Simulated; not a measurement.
Output of an unnamed-code run (abridged):

```
WARN the atoms were moved onto the symmetric positions of the space group found under crystal.symmetry.tolerance 1.0e-5 (fractional …
WARN dft: RAYON_NUM_THREADS=1 ignored (pool sized by the plan → 1); use --threads N
Pseudopotentials: kind: paw
Pseudopotential: Hf, paw, valence charge 26
Crystal: 20 atoms, lattice volume = 1093.805 Å³
Basis set: ecut = 420 eV, 21297 PW (Γ)
Bands: 312, of which v1, the nominal top of the filled ones, is band 260 counted from 1 (259 counted from 0)
Symmetry: 8 space group operations
Space group: Pmma (ITA 51), of the structure as read, at distance tolerance 1.0e-4 Å
k-points: 6 of 15
PAW frozen core: Hf, regenerated for the run's functional, and the local potential with it
Initial density: superposition of atomic densities (neutral atoms: chi_scale 0, normalization atom)
Initial wavefunctions: pseudopotential atomic-orbital guess
Eigensolver: davidson
Functional: x = slater, c = lda
SCF iter   1: F=—  HF=-309550.726807 eV  |F-HF|=—  |Δ(HF+E_count)|=         —  Δρ=3.40e-2  dr2=1.75e2  ethr=3.10e-3  ⟨swp⟩=6.5  Hψ=6042  notcnv=0  defer=19
all-band conjugate gradients solve this SCF's bands
preconditioner: auto → LDOS
SCF iter   2: F=—  HF=-309550.965609 eV  |F-HF|=—  |Δ(HF+E_count)|=   2.39e-1  Δρ=4.35e-2  dr2=3.24e2  ethr=3.10e-3  ⟨swp⟩=4.0  Hψ=3998  notcnv=0  defer=219
SCF iter   3: F=—  HF=-309534.451062 eV  |F-HF|=—  |Δ(HF+E_count)|=    1.65e1  Δρ=1.13e-2  dr2=5.33e0  ethr=3.10e-3  ⟨swp⟩=3.3  Hψ=3773  notcnv=0  defer=208
SCF iter   4: F=—  HF=-309534.213152 eV  |F-HF|=—  |Δ(HF+E_count)|=   2.38e-1  Δρ=4.65e-3  dr2=1.13e0  ethr=1.02e-3  ⟨swp⟩=3.5  Hψ=3213  notcnv=0  defer=208
SCF iter   5: F=—  HF=-309534.103749 eV  |F-HF|=—  |Δ(HF+E_count)|=   1.09e-1  Δρ=1.49e-3  dr2=9.91e-2  ethr=2.17e-4  ⟨swp⟩=2.0  Hψ=2508  notcnv=0  defer=208
SCF iter   6: F=—  HF=-309534.095785 eV  |F-HF|=—  |Δ(HF+E_count)|=   7.96e-3  Δρ=5.81e-4  dr2=1.86e-2  ethr=1.91e-5  ⟨swp⟩=2.0  Hψ=2773  notcnv=0  defer=208
SCF iter   7: F=—  HF=-309534.095191 eV  |F-HF|=—  |Δ(HF+E_count)|=   5.93e-4  Δρ=2.31e-4  dr2=4.00e-3  ethr=3.57e-6  ⟨swp⟩=2.0  Hψ=2704  notcnv=0  defer=208
SCF iter   8: F=—  HF=-309534.095130 eV  |F-HF|=—  |Δ(HF+E_count)|=   6.12e-5  Δρ=8.06e-5  dr2=7.33e-4  ethr=7.70e-7  ⟨swp⟩=2.0  Hψ=2001  notcnv=0  defer=208
SCF iter   9: F=—  HF=-309534.095094 eV  |F-HF|=—  |Δ(HF+E_count)|=   3.57e-5  Δρ=3.63e-5  dr2=1.31e-4  ethr=1.41e-7  ⟨swp⟩=2.0  Hψ=2679  notcnv=0  defer=208
SCF iter  10: F=—  HF=-309534.095082 eV  |F-HF|=—  |Δ(HF+E_count)|=   1.22e-5  Δρ=1.44e-5  dr2=6.56e-6  ethr=2.52e-8  ⟨swp⟩=2.0  Hψ=2662  notcnv=0  defer=208
SCF iter  11: F=—  HF=-309534.095861 eV  |F-HF|=—  |Δ(HF+E_count)|=   7.78e-4  Δρ=5.94e-6  dr2=3.26e-7  ethr=1.26e-9  ⟨swp⟩=2.5  Hψ=3214  notcnv=0  defer=208
iter 12 met the thresholds in force, and the SCF goes on: an eigenvalue changes by 112.79 meV, over its tolerance of 10.00 meV (output.eigenvalues, Limitations)
SCF iter  12: F=-309534.095861 eV  HF=-309534.095861 eV  |F-HF|=2.50e-9  |Δ(HF+E_count)|=   2.75e-7  Δρ=2.18e-6  dr2=6.10e-8  ethr=1.92e-11  ⟨swp⟩=16.0  Hψ=11800  notcnv=0
iter 13 met the thresholds in force, and the SCF goes on: an eigenvalue changes by 112.79 meV, over its tolerance of 10.00 meV (output.eigenvalues, Limitations)
SCF iter  13: F=-309534.095861 eV  HF=-309534.095861 eV  |F-HF|=9.31e-10  |Δ(HF+E_count)|=   3.21e-8  Δρ=5.36e-7  dr2=2.19e-9  ethr=1.17e-11  ⟨swp⟩=3.7  Hψ=6827  notcnv=0
SCF iter  14: F=-309534.095861 eV  HF=-309534.095861 eV  |F-HF|=1.16e-9  |Δ(HF+E_count)|=   1.75e-9  Δρ=2.54e-7  dr2=1.16e-9  ethr=1.00e-12  ⟨swp⟩=3.3  Hψ=5941  notcnv=0
SCF 1 converged in 14 iterations: F = -309534.095861 eV  dr2 = 1.16e-9
SCF converged after 14 iterations
an eigenvalue changed by more than its tolerance at an iteration that met the thresholds in force, so the SCF went on 2 times: the last check was not made
the last check of whether an eigenvalue changes by more than its tolerance under the output density was not made (no_room)
Free energy (F): -309534.095861 eV
Harris-Foulkes:  -309534.095861 eV  (|F-HF|=1.16e-9)
Internal energy: -309533.986332 eV  (E = F + TS)
E sigma→0 (E₀):  -309534.041097 eV
Entropy (-TS):   -0.109528 eV (-5.476 meV/atom)
Fermi energy:    5.270921 eV
--- Per-component energies (eV) ---
  E_band       = -6890.009437
  E_kinetic    = 8188.553329
  E_local      = -710001.547409  (includes V_loc(G=0)·N_el)
  E_nonlocal   = 1419.279088
  E_hartree    = 349937.630505
  E_xc         = -5275.025779
  E_vxc        = -5081.569786  (∫ρ·V_xc dr)
  E_paw        = -149058.735049  (= ΣΔE_a)
  E_vpaw       = -1289.977831  (= ΣTr[D̂ρ^β])
  E_aug_tail   = 0.002127  (compensation charges beyond the density's cutoff)
  E_ewald      = 195206.715096
  E_core_change = 49.141760  (= ΣΔE_core)
  E_smearing   = -0.109528  (= −TS)
  E_closure    = 0.000000  (closes the sum)
  Σ components = -309534.095861   (vs F -309534.095861, Δ=0.00e0)
--- Forces (eV/Å), atoms counted from 1 ---
  atom   1  Hf     0.00000000     0.00000000     1.15071003
  atom   2  Hf     0.00000000     0.00000000     1.15071003
  atom   3  Hf     0.78226606     0.00000000     1.07055245
  atom   4  Hf    -0.78226606     0.00000000     1.07055245
  atom   5  Hf     0.00000000     0.00000000    -0.34945924
  atom   6  Hf     0.00000000     0.00000000    -0.34945924
  atom   7  Hf    -0.28359292     0.00000000    -0.21035854
  atom   8  Hf     0.28359292     0.00000000    -0.21035854
  atom   9  Hf     0.00000000    -0.00000000     0.00000000
  atom  10  Hf     0.00000000    -0.00000000     0.00000000
  atom  11  Hf     0.30899947     0.00000000     0.00000000
  atom  12  Hf    -0.30899947     0.00000000     0.00000000
  atom  13  Hf     0.00000000     0.00000000     0.34945924
  atom  14  Hf     0.00000000     0.00000000     0.34945924
  atom  15  Hf    -0.28359292     0.00000000     0.21035854
  atom  16  Hf     0.28359292     0.00000000     0.21035854
  atom  17  Hf     0.00000000     0.00000000    -1.15071003
  atom  18  Hf     0.00000000     0.00000000    -1.15071003
  atom  19  Hf     0.78226606     0.00000000    -1.07055245
  atom  20  Hf    -0.78226606     0.00000000    -1.07055245
  max |Σ_I F_I| component: 1.33e-15 eV/Å
--- Stress (GPa, compression-positive) ---
       -3.892445       0.000000       0.000000
        0.000000      -3.079667       0.000000
        0.000000       0.000000      -3.619746
  P = ⅓ Tr σ = -3.5306 GPa (-35.306 kbar)
  The stress holds the Pulay correction. Without it, at fixed plane waves, as pw.x and ABINIT print it: P = -3.5435 GPa
--- Band table (eV; the first three rows and the last of 6) ---
  k-point 0: bands = ["-57.0638", "-57.0637", "-57.0579", "-57.0578", "-57.0223", "-57.0222", "-57.0169", "-57.0168", "-56.4461", "-56.4198", "-56.4125", "-56.3950", "-56.3714", "-56.3663", "-56.3630", "-56.3623", "-56.3514", "-56.3471", "-56.3458", [...]
  k-point 1: bands = ["-57.0625", "-57.0624", "-57.0595", "-57.0595", "-57.0208", "-57.0207", "-57.0181", "-57.0180", "-56.4420", "-56.4310", "-56.4034", "-56.3969", "-56.3698", "-56.3658", "-56.3652", "-56.3632", "-56.3502", "-56.3474", "-56.3441", [...]
  k-point 2: bands = ["-57.0636", "-57.0635", "-57.0578", "-57.0578", "-57.0223", "-57.0222", "-57.0168", "-57.0168", "-56.4419", "-56.4183", "-56.4107", "-56.3970", "-56.3717", "-56.3717", "-56.3629", "-56.3621", "-56.3532", "-56.3472", "-56.3446", [...]
  k-point 5: bands = ["-57.0620", "-57.0619", "-57.0593", "-57.0592", "-57.0208", "-57.0207", "-57.0181", "-57.0180", "-56.4291", "-56.4225", "-56.4063", "-56.4027", "-56.3745", "-56.3703", "-56.3672", "-56.3660", "-56.3519", "-56.3460", "-56.3442", [...]
```

The structure:

```
CELL_PARAMETERS angstrom
      5.37718     0.00000     0.00000
      0.00000     9.98880     0.00000
      0.00000     0.00000    20.36440
ATOMIC_POSITIONS crystal
  Hf 0.91667 0.00000 0.34374
  Hf 0.91667 0.50000 0.34374
  Hf 0.25000 0.75000 0.34374
  Hf 0.58333 0.25000 0.34374
  Hf 0.41667 0.00000 0.42187
  Hf 0.41667 0.50000 0.42187
  Hf 0.75000 0.75000 0.42187
  Hf 0.08333 0.25000 0.42187
  Hf 0.91667 0.00000 0.50000
  Hf 0.91667 0.50000 0.50000
  Hf 0.25000 0.75000 0.50000
  Hf 0.58333 0.25000 0.50000
  Hf 0.41667 0.00000 0.57813
  Hf 0.41667 0.50000 0.57813
  Hf 0.75000 0.75000 0.57813
  Hf 0.08333 0.25000 0.57813
  Hf 0.91667 0.00000 0.65626
  Hf 0.91667 0.50000 0.65626
  Hf 0.25000 0.75000 0.65626
  Hf 0.58333 0.25000 0.65626
```

Problem. What input produced this log?

Solution. Other spellings and defaults could give the same log, and not every line can be read from it. The input that was run (DFT, LDA (PW92), plane waves, PAW files made with PBE):

Unnamed-code input:
```yaml
# Hf
crystal:
  lattice:
    - [5.377181, 0.000000, 0.000000]
    - [0.000000, 9.988805, 0.000000]
    - [0.000000, 0.000000, 20.364400]
  atoms:
    - { symbol: Hf, position: [0.916667, 0.000000, 0.343737] }
    - { symbol: Hf, position: [0.916667, 0.500000, 0.343737] }
    - { symbol: Hf, position: [0.250000, 0.750000, 0.343737] }
    - { symbol: Hf, position: [0.583333, 0.250000, 0.343737] }
    - { symbol: Hf, position: [0.416667, 0.000000, 0.421869] }
    - { symbol: Hf, position: [0.416667, 0.500000, 0.421869] }
    - { symbol: Hf, position: [0.750000, 0.750000, 0.421869] }
    - { symbol: Hf, position: [0.083333, 0.250000, 0.421869] }
    - { symbol: Hf, position: [0.916667, 0.000000, 0.500000] }
    - { symbol: Hf, position: [0.916667, 0.500000, 0.500000] }
    - { symbol: Hf, position: [0.250000, 0.750000, 0.500000] }
    - { symbol: Hf, position: [0.583333, 0.250000, 0.500000] }
    - { symbol: Hf, position: [0.416667, 0.000000, 0.578131] }
    - { symbol: Hf, position: [0.416667, 0.500000, 0.578131] }
    - { symbol: Hf, position: [0.750000, 0.750000, 0.578131] }
    - { symbol: Hf, position: [0.083333, 0.250000, 0.578131] }
    - { symbol: Hf, position: [0.916667, 0.000000, 0.656263] }
    - { symbol: Hf, position: [0.916667, 0.500000, 0.656263] }
    - { symbol: Hf, position: [0.250000, 0.750000, 0.656263] }
    - { symbol: Hf, position: [0.583333, 0.250000, 0.656263] }
basis:
  ecutwfc: 420.0
kpoints:
  mp_grid: { grid: [5, 3, 1] }
hamiltonian:
  xc: lda
  pseudopotentials: { paw: { folder: ./paw }, kind: paw }
scf:
  occupations: { method: gaussian, width: 0.1 }
output:
  forces: true
  eigenvalues: true
  stress: true
```

The starting cell was generated: these elements placed on a structure prototype, without a prior relaxation; it need not be a known phase or ordering of this composition. The slab is cut from that crystal, and its faces are unrelaxed. Its lattice was rescaled in the plane by a random factor within 2.5 % of one. Spin-orbit coupling is off. Forces in this geometry exceed 1 eV/Å.

The unnamed code is an electronic-structure program.
